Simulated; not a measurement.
Unnamed-code run on CdF₂ (I4mm, 3 atoms in the cell): self-consistent single point.

Computed with PBEsol, default PAW files made with PBE (plane waves; the unnamed code).

```yaml
crystal:
  lattice:
    - [0.00000, 2.68691, 2.68691]
    - [2.68691, 0.00000, 2.68691]
    - [2.68691, 2.68691, 0.00000]
  atoms:
    - { symbol: Cd, position: [0.00930, 0.00930, 0.99070] }
    - { symbol: F, position: [0.25000, 0.25000, 0.25000] }
    - { symbol: F, position: [0.75000, 0.75000, 0.75000] }
```

Reference input (self-consistent single point, DFT, PBEsol, plane waves, default PAW files made with PBE): basis.ecutwfc = 420 eV; kpoints.mp_grid.grid = 8 8 8; hamiltonian.xc = pbesol; hamiltonian.pseudopotentials = {kind: paw} (the program's default PAW files); scf.occupations.method = fermi_dirac; scf.occupations.width = 0.02 eV. This run's input differs from it in these lines:

Unnamed-code input:
```diff
@@ -13,3 +13,3 @@
   mp_grid:
-    grid: [8, 8, 8]
+    grid: [7, 7, 7]
 hamiltonian:
```

Output (repeated stretches shortened):

```
SCF iter   1: F=—  HF=-9785.876970 eV  |F-HF|=—  |Δ(HF+E_count)|=         —  Δρ=1.67e-2  dr2=6.98e-2  ethr=1.77e-3  ⟨swp⟩=5.2  Hψ=3524  notcnv=0
all-band conjugate gradients solve this SCF's bands
preconditioner: auto → none
SCF iter   2: F=—  HF=-9785.861432 eV  |F-HF|=—  |Δ(HF+E_count)|=   1.55e-2  Δρ=8.15e-3  dr2=1.46e-2  ethr=2.05e-4  ⟨swp⟩=2.0  Hψ=1840  notcnv=0
SCF iter   3: F=—  HF=-9785.857030 eV  |F-HF|=—  |Δ(HF+E_count)|=   4.40e-3  Δρ=8.54e-4  dr2=1.51e-4  ethr=4.31e-5  ⟨swp⟩=2.0  Hψ=1499  notcnv=0
SCF iter   4: F=—  HF=-9785.857046 eV  |F-HF|=—  |Δ(HF+E_count)|=   1.66e-5  Δρ=3.94e-4  dr2=2.14e-5  ethr=4.44e-7  ⟨swp⟩=2.2  Hψ=1217  notcnv=0
SCF iter   5: F=—  HF=-9785.857076 eV  |F-HF|=—  |Δ(HF+E_count)|=   2.93e-5  Δρ=1.41e-5  dr2=2.72e-8  ethr=6.30e-8  ⟨swp⟩=2.7  Hψ=1479  notcnv=0
SCF iter   6: F=-9785.857076 eV  HF=-9785.857076 eV  |F-HF|=5.22e-9  |Δ(HF+E_count)|=   8.53e-8  Δρ=3.49e-6  dr2=1.40e-9  ethr=8.01e-11  ⟨swp⟩=2.0  Hψ=2865  notcnv=0
SCF 1 converged in 6 iterations: F = -9785.857076 eV  dr2 = 1.40e-9
Free energy (F): -9785.857076 eV
Internal energy: -9785.857076 eV  (E = F + TS)
E sigma→0 (E₀):  -9785.857076 eV
Fermi energy:    7.922199 eV
--- Forces (eV/Å), atoms counted from 1 ---
  atom   1  Cd    -0.00000000     0.00000000    -0.24975205
  atom   2  F      0.00000000     0.00000000     0.12484430
  atom   3  F      0.00000000    -0.00000000     0.12484430
--- Stress (GPa, compression-positive) ---
        0.789943       0.000000       0.000000
        0.000000       0.789943       0.000000
        0.000000       0.000000       0.688984
  P = ⅓ Tr σ = 0.7563 GPa (7.563 kbar)
  The stress holds the Pulay correction. Without it, at fixed plane waves, as pw.x and ABINIT print it: P = 0.0526 GPa
```

The run converged in 6 iterations. Against the reference run the free energy is nearly the same (within 1 meV/atom), the pressure stays at 0.76 GPa, the largest force stays at 0.250 eV/Å and the gap on the mesh goes from 2.961 to 3.021 eV.

The starting cell has typed, rounded lattice constants, without a prior relaxation at this level. Its lattice was rescaled by up to half a per cent. One atom was moved a little off its site on purpose. The unnamed code's pressure includes its estimate of the finite-basis (Pulay) stress. Without the estimate this run gives 0.05 GPa. Another mesh or the band path of this cell gives a smaller gap, so this value is not converged in the mesh.
